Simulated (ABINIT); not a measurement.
Input and output of a self-consistent single point for black phosphorus with displaced atoms (P1, 4 atoms in the cell) (ABINIT).

Level of theory: PBE, PAW (JTH v2.0 PBE PAW) (plane waves; ABINIT).

The change in words: lattice scaled by 0.98. Reference geometry:
```
P
1.0
    1.65500    -5.24000     0.00000
    1.65500     5.24000     0.00000
    0.00000     0.00000     4.38000
P
4
Cartesian
  1.65112   4.19036   4.02013
  1.65084   1.07509   1.80096
  1.62949  -1.07353   2.56282
  1.68855  -4.19192   0.37609
```

Reference input (self-consistent single point, DFT, PBE, plane waves, PAW (JTH v2.0 PBE PAW)): pseudos = [P.GGA_PBE-JTH.xml]; ecut = 571 eV; pawecutdg = 1143 eV; pawxcdev = 0; ixc = 11; occopt = 3; tsmear = 0.02 eV; ngkpt = 5 5 4; nshiftk = 1; shiftk = 0 0 0; potentials = JTH v2.0 PBE PAW; nband = 15. This run's input differs from it in these lines:

```diff
@@ -3,3 +3,3 @@
 pseudos "P.GGA_PBE-JTH.xml"
-acell 5.4951455850 5.4951455850 4.3800000000 Angstrom
+acell 5.3852426733 5.3852426733 4.2924000000 Angstrom
 rprim
```

Log, with long lists cut:

```
--- !BeginCycle
solver: {iscf: 17, nstep: 50, nline: 4, wfoptalg: 10, }
tolerances: {tolvrs: 1.00E-10, }
...

     iter   Etot(hartree)      deltaE(h)  residm     nres2
 ETOT  1  -26.623641551436    -2.662E+01 3.992E-02 6.811E+00
 ETOT  2  -26.654308503844    -3.067E-02 7.340E-03 1.077E+00
 ETOT  3  -26.653293979448     1.015E-03 9.571E-04 9.423E-03
 ETOT  4  -26.653342987290    -4.901E-05 3.549E-04 2.115E-03
 ETOT  5  -26.653353519606    -1.053E-05 2.289E-04 7.178E-05
   [... 2 lines left out ...]
 ETOT  8  -26.653353341912    -1.792E-09 1.013E-04 7.607E-08
 ETOT  9  -26.653353342112    -2.009E-10 2.614E-04 3.322E-09
 ETOT 10  -26.653353342122    -9.560E-12 1.043E-04 4.337E-10
 ETOT 11  -26.653353342124    -1.496E-12 2.270E-04 3.252E-11
 At SCF step   11       nres2   =  3.25E-11 < tolvrs=  1.00E-10 =>converged.

 Cartesian components of stress tensor (hartree/bohr^3)
  sigma(1 1)= -4.10838537E-04  sigma(3 2)= -1.92317589E-05
  sigma(2 2)= -2.34363869E-04  sigma(3 1)= -2.44075972E-05
  sigma(3 3)= -3.28906479E-04  sigma(2 1)=  1.74516595E-05

 ----iterations are completed or convergence reached----

 reduced coordinates (array xred) for    4 atoms
       0.098985000000      0.898672000000      0.917837000000
       0.396158000000      0.601327000000      0.411179000000
       0.594729000000      0.389857000000      0.585119000000
       0.910128000000      0.110144000000      0.085866000000
 cartesian forces (eV/Angstrom) at end:
    1     -0.22842716101099    -0.72348103174456     0.63605042788669
   [... lines left out ...]
 Fermi (or HOMO) energy (hartree) =   0.31399   Average Vxc (hartree)=  -0.37268
   [... lines left out ...]
'-kT*entropy'       : -3.54876847927088E-06
total_energy        : -2.66533529490540E+01
total_energy_eV     : -7.25274618252771E+02
...

-Cartesian components of stress tensor (GPa)         [Pressure=  9.5531E+00 GPa]
- sigma(1 1)= -1.20872850E+01  sigma(3 2)= -5.65817788E-01
- sigma(2 2)= -6.89522192E+00  sigma(3 1)= -7.18096182E-01
- sigma(3 3)= -9.67676108E+00  sigma(2 1)=  5.13445463E-01

 Calculation completed.
```

The run converged in 11 iterations. Against the reference run the free energy rises by 45.6 meV/atom, the pressure goes from 3.59 to 9.55 GPa, the largest force goes from 0.956 to 1.454 eV/Å and the gap on the mesh goes from 0.175 to 0.184 eV. The 5 × 5 × 4 mesh misses the zone-boundary point Z, where black phosphorus has its band edges, so this small rise doesn't show how the true gap changes under compression.

The starting cell has typed, rounded lattice constants, without a prior relaxation at this level. Its atoms were displaced at random from the sites of space group no. 64. For this run, on top of that: lattice scaled by 0.98. With a pressure of about 10 GPa the cell is away from its equilibrium volume at this level. Forces in this geometry exceed 1 eV/Å.

Cost on one core of a shared machine: roughly 90 s.
